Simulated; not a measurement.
## Defect calculation: C on the As site + 1 H in zinc-blende GaAs

Level of theory: PBE, PAW (plane waves to 420 eV). Set-up: 64-site cell; 2×2×2 shifted k-points; start: the As site; H at the bond centre; the functional makes the host's gap far too small; not converged in cell size; relaxed from one start, so a lower configuration may exist.

Neighbours after relaxation, in Å: of the C atom: H 1.12, Ga 2.05, Ga 2.05, Ga 2.05, Ga 3.38; of the H atom: C 1.12, Ga 2.26, Ga 2.56, Ga 2.57, Ga 2.57.

```csv
charge,moment (μB),largest move off a lattice site (Å)
0,not spin-polarised,0.55
```
